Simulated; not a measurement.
## A self-consistent single point of a (111) slab of ZrN (cut from a parent of space group no. 225; 24 atoms in the cell) with the unnamed code

Method of the run: LDA (PW92), PAW files made with PBE (plane waves; the unnamed code).

Input as run:

Unnamed-code input:
```yaml
crystal:
  lattice:
    - [6.424269, 0.000000, 0.000000]
    - [3.212135, 5.563581, 0.000000]
    - [0.000000, 0.000000, 16.622900]
  atoms:
    - { symbol: Zr, position: [0.916667, 0.916667, 0.300790] }
    - { symbol: Zr, position: [0.416667, 0.416667, 0.300790] }
    - { symbol: Zr, position: [0.916667, 0.416667, 0.300790] }
    - { symbol: Zr, position: [0.416667, 0.916667, 0.300790] }
    - { symbol: Zr, position: [0.583333, 0.583333, 0.460154] }
    - { symbol: Zr, position: [0.083333, 0.083333, 0.460154] }
    - { symbol: Zr, position: [0.583333, 0.083333, 0.460154] }
    - { symbol: Zr, position: [0.083333, 0.583333, 0.460154] }
    - { symbol: Zr, position: [0.250000, 0.250000, 0.619525] }
    - { symbol: Zr, position: [0.750000, 0.750000, 0.619525] }
    - { symbol: Zr, position: [0.250000, 0.750000, 0.619525] }
    - { symbol: Zr, position: [0.750000, 0.250000, 0.619525] }
    - { symbol: N, position: [0.750000, 0.750000, 0.380469] }
    - { symbol: N, position: [0.250000, 0.250000, 0.380469] }
    - { symbol: N, position: [0.750000, 0.250000, 0.380469] }
    - { symbol: N, position: [0.250000, 0.750000, 0.380469] }
    - { symbol: N, position: [0.416667, 0.416667, 0.539840] }
    - { symbol: N, position: [0.916667, 0.916667, 0.539840] }
    - { symbol: N, position: [0.416667, 0.916667, 0.539840] }
    - { symbol: N, position: [0.916667, 0.416667, 0.539840] }
    - { symbol: N, position: [0.083333, 0.083333, 0.699210] }
    - { symbol: N, position: [0.583333, 0.583333, 0.699210] }
    - { symbol: N, position: [0.083333, 0.583333, 0.699210] }
    - { symbol: N, position: [0.583333, 0.083333, 0.699210] }
basis:
  ecutwfc: 420.0
kpoints:
  mp_grid:
    grid: [3, 3, 1]
hamiltonian:
  xc: lda
  pseudopotentials:
    paw: { folder: ./paw }
    kind: paw
scf:
  occupations:
    method: fermi_dirac
    width: 0.1
output:
  forces: true
  eigenvalues: true
  stress: true
```

The program printed (abridged):

```
WARN the atoms were moved onto the symmetric positions of the space group found under crystal.symmetry.tolerance 1.0e-5 (fractional …
WARN dft: RAYON_NUM_THREADS=1 ignored (pool sized by the plan → 1); use --threads N
Pseudopotentials: kind: paw
Pseudopotential: Zr, paw, valence charge 12
Pseudopotential: N, paw, valence charge 5
Crystal: 24 atoms, lattice volume = 594.135 Å³
Basis set: ecut = 420 eV, 11695 PW (Γ)
Bands: 126, of which v1, the nominal top of the filled ones, is band 102 counted from 1 (101 counted from 0)
Symmetry: 24 space group operations
Space group: P3m1 (ITA 156), of the structure as read, at distance tolerance 8.4e-5 Å
k-points: 3 of 9 (time reversal used)
PAW frozen core: Zr, regenerated for the run's functional, and the local potential with it
PAW frozen core: N, regenerated for the run's functional, and the local potential with it
Initial density: superposition of atomic densities (neutral atoms: chi_scale 0, normalization atom)
Initial wavefunctions: pseudopotential atomic-orbital guess
Eigensolver: davidson
Functional: x = slater, c = lda
SCF iter   1: F=—  HF=-53473.159123 eV  |F-HF|=—  |Δ(HF+E_count)|=         —  Δρ=1.13e-1  dr2=2.77e2  ethr=3.10e-3  ⟨swp⟩=8.0  Hψ=1873  notcnv=0  defer=2
all-band conjugate gradients solve this SCF's bands
preconditioner: auto → LDOS
SCF iter   2: F=—  HF=-53492.086044 eV  |F-HF|=—  |Δ(HF+E_count)|=    1.89e1  Δρ=1.84e-1  dr2=1.27e3  ethr=3.10e-3  ⟨swp⟩=8.3  Hψ=1268  notcnv=0  defer=5  recentre
SCF iter   3: F=—  HF=-53445.084161 eV  |F-HF|=—  |Δ(HF+E_count)|=    4.70e1  Δρ=3.22e-2  dr2=4.82e1  ethr=3.10e-3  ⟨swp⟩=6.7  Hψ=1153  notcnv=0
SCF iter   4: F=—  HF=-53442.305062 eV  |F-HF|=—  |Δ(HF+E_count)|=    2.78e0  Δρ=2.03e-2  dr2=9.14e0  ethr=3.10e-3  ⟨swp⟩=3.7  Hψ=697  notcnv=0  defer=3
SCF iter   5: F=—  HF=-53441.710409 eV  |F-HF|=—  |Δ(HF+E_count)|=   5.95e-1  Δρ=5.36e-3  dr2=2.49e-1  ethr=3.10e-3  ⟨swp⟩=4.7  Hψ=626  notcnv=0  defer=4
SCF iter   6: F=—  HF=-53441.692934 eV  |F-HF|=—  |Δ(HF+E_count)|=   1.75e-2  Δρ=4.52e-3  dr2=1.28e0  ethr=1.22e-4  ⟨swp⟩=3.3  Hψ=747  notcnv=0  defer=3
SCF iter   7: F=—  HF=-53441.674380 eV  |F-HF|=—  |Δ(HF+E_count)|=   1.86e-2  Δρ=1.53e-3  dr2=7.60e-2  ethr=1.22e-4  ⟨swp⟩=1.7  Hψ=377  notcnv=0  defer=3
SCF iter   8: F=—  HF=-53441.673426 eV  |F-HF|=—  |Δ(HF+E_count)|=   9.54e-4  Δρ=5.67e-4  dr2=5.11e-3  ethr=3.73e-5  ⟨swp⟩=1.0  Hψ=370  notcnv=0  defer=3
SCF iter   9: F=—  HF=-53441.673314 eV  |F-HF|=—  |Δ(HF+E_count)|=   1.12e-4  Δρ=2.60e-4  dr2=1.58e-3  ethr=2.51e-6  ⟨swp⟩=2.0  Hψ=491  notcnv=0  defer=3
SCF iter  10: F=—  HF=-53441.673265 eV  |F-HF|=—  |Δ(HF+E_count)|=   4.89e-5  Δρ=9.47e-5  dr2=4.65e-4  ethr=7.72e-7  ⟨swp⟩=1.7  Hψ=461  notcnv=0  defer=3
SCF iter  11: F=—  HF=-53441.673265 eV  |F-HF|=—  |Δ(HF+E_count)|=   2.84e-7  Δρ=5.95e-5  dr2=2.86e-4  ethr=2.28e-7  ⟨swp⟩=1.7  Hψ=374  notcnv=0  defer=3
SCF iter  12: F=—  HF=-53441.673254 eV  |F-HF|=—  |Δ(HF+E_count)|=   1.09e-5  Δρ=1.27e-5  dr2=2.58e-6  ethr=1.40e-7  ⟨swp⟩=1.3  Hψ=373  notcnv=0  defer=3
SCF iter  13: F=—  HF=-53441.672870 eV  |F-HF|=—  |Δ(HF+E_count)|=   3.84e-4  Δρ=4.78e-6  dr2=1.44e-7  ethr=1.27e-9  ⟨swp⟩=3.3  Hψ=728  notcnv=0  defer=3
SCF iter  14: F=-53441.672870 eV  HF=-53441.672870 eV  |F-HF|=2.33e-8  |Δ(HF+E_count)|=   3.00e-8  Δρ=1.93e-6  dr2=3.35e-8  ethr=4.90e-11  ⟨swp⟩=17.0  Hψ=2034  notcnv=0
SCF 1 converged in 14 iterations: F = -53441.672870 eV  dr2 = 3.35e-8
SCF converged after 14 iterations
Free energy (F): -53441.672870 eV
Harris-Foulkes:  -53441.672870 eV  (|F-HF|=2.33e-8)
Internal energy: -53441.085032 eV  (E = F + TS)
E sigma→0 (E₀):  -53441.378951 eV
Entropy (-TS):   -0.587837 eV (-24.493 meV/atom)
Fermi energy:    4.915046 eV
--- Per-component energies (eV) ---
  E_band       = -2690.554204
  E_kinetic    = 5318.674561
  E_local      = -87393.414942  (includes V_loc(G=0)·N_el)
  E_nonlocal   = 1369.881323
  E_hartree    = 41257.042229
  E_xc         = -2550.043757
  E_vxc        = -3090.480964  (∫ρ·V_xc dr)
  E_paw        = -35721.194204  (= ΣΔE_a)
  E_vpaw       = -1409.296890  (= ΣTr[D̂ρ^β])
  E_aug_tail   = 0.009214  (compensation charges beyond the density's cutoff)
  E_ewald      = 24272.555213
  E_core_change = 5.405330  (= ΣΔE_core)
  E_smearing   = -0.587837  (= −TS)
  E_closure    = -0.000000  (closes the sum)
  Σ components = -53441.672870   (vs F -53441.672870, Δ=0.00e0)
--- Forces (eV/Å), atoms counted from 1 ---
  atom   1  Zr     0.00000000    -0.00000000     1.14512318
  atom   2  Zr     0.00000000    -0.00000000     1.14512318
  atom   3  Zr     0.00000000    -0.00000000     1.14512318
  atom   4  Zr     0.00000000    -0.00000000     1.14512318
  atom   5  Zr    -0.00000000     0.00000000    -1.05563647
  atom   6  Zr    -0.00000000     0.00000000    -1.05563647
  atom   7  Zr    -0.00000000     0.00000000    -1.05563647
  atom   8  Zr    -0.00000000     0.00000000    -1.05563647
  atom   9  Zr     0.00000000    -0.00000000     6.23622830
  atom  10  Zr     0.00000000    -0.00000000     6.23622830
  atom  11  Zr     0.00000000    -0.00000000     6.23622830
  atom  12  Zr     0.00000000    -0.00000000     6.23622830
  atom  13  N      0.00000000     0.00000000    -0.09636990
  atom  14  N      0.00000000     0.00000000    -0.09636990
  atom  15  N      0.00000000     0.00000000    -0.09636990
  atom  16  N      0.00000000     0.00000000    -0.09636990
  atom  17  N     -0.00000000     0.00000000    -1.12538791
  atom  18  N     -0.00000000     0.00000000    -1.12538791
  atom  19  N     -0.00000000     0.00000000    -1.12538791
  atom  20  N     -0.00000000     0.00000000    -1.12538791
  atom  21  N     -0.00000000    -0.00000000    -5.10406164
  atom  22  N     -0.00000000    -0.00000000    -5.10406164
  atom  23  N     -0.00000000    -0.00000000    -5.10406164
  atom  24  N     -0.00000000    -0.00000000    -5.10406164
  max |Σ_I F_I| component: 4.18e-4 eV/Å
--- Stress (GPa, compression-positive) ---
       -4.391691       0.000000      -0.000000
        0.000000      -4.391691      -0.000000
       -0.000000      -0.000000      -8.927386
  P = ⅓ Tr σ = -5.9036 GPa (-59.036 kbar)
  The stress holds the Pulay correction. Without it, at fixed plane waves, as pw.x and ABINIT print it: P = -6.0512 GPa
--- Band table (eV) ---
  k-point 0: bands = ["-44.2433", "-44.1243", "-44.1243", "-44.1243", "-44.1179", "-44.0313", "-44.0313", "-44.0313", "-43.0470", "-42.9428", "-42.9428", "-42.9428", "-23.0144", "-23.0144", "-23.0144", "-22.8817", "-22.6823", "-22.6823", "-22.6823", [...]
  k-point 1: bands = ["-44.2142", "-44.1547", "-44.1244", "-44.1244", "-44.0961", "-44.0527", "-44.0312", "-44.0312", "-43.0212", "-42.9691", "-42.9429", "-42.9429", "-22.8929", "-22.8929", "-22.8073", "-22.8034", "-22.6349", "-22.6153", "-22.6153", [...]
  k-point 2: bands = ["-44.1698", "-44.1698", "-44.1698", "-44.1091", "-44.0635", "-44.0635", "-44.0635", "-44.0205", "-42.9822", "-42.9822", "-42.9822", "-42.9297", "-22.7235", "-22.7160", "-22.7152", "-22.7152", "-22.7152", "-22.5845", "-22.5845", [...]
```

The run converged in 14 iterations.

The starting cell comes from a database of computed structures (which also holds hypothetical and non-ambient phases and stackings), without a prior relaxation at this level. The slab is cut from that crystal, and its faces are unrelaxed. Its lattice was rescaled in the plane by a random factor within 2.5 % of one. Spin polarisation is off, though cut faces can carry moments; the slab shows no gap. The two faces of this cut differ, and no dipole correction was used. Forces in this geometry exceed 1 eV/Å.
